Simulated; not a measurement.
Take GaCuSe$_{2}$ in the chalcopyrite structure (space group I-42d, No. 122) as the base.

```
CELL_PARAMETERS angstrom
     -2.78502     2.78502     5.53739
      2.78502    -2.78502     5.53739
      2.78502     2.78502    -5.53739
ATOMIC_POSITIONS crystal
  Ga 0.50000 0.50000 0.00000
  Ga 0.25000 0.75000 0.50000
  Cu 0.00000 0.00000 0.00000
  Cu 0.75000 0.25000 0.50000
  Se 0.87500 0.88320 0.50820
  Se 0.11680 0.62500 0.99180
  Se 0.37500 0.36680 0.49180
  Se 0.63320 0.12500 0.00820
```

Cartesian axes are those of the cell as printed.

Method: PBEsol (plane waves to 420 eV, PAW, no spin-orbit coupling).

One thing is altered: uniaxial strain ε_zz = −2.25 %, all other strain components held at zero; the atoms relax in the strained cell.

Task: Predict the stress tensor and what it implies for the stiffness.

Result: Stress of the strained cell less that of the base (GPa, compression positive):
```
   1.41    0.00    0.00
   0.00    1.41    0.00
   0.00    0.00    2.24
```

Then −Δσ_ii/ε with ε = -0.0225 gives secant stiffness values (nonlinear terms included at this strain): C33 ≈ 99 GPa, C13 ≈ 63 GPa and C23 ≈ 63 GPa.

Whether these cells are dynamically stable was not tested. The final runs are not spin-polarised.

The program is a quantum-chemistry and plane-wave code.
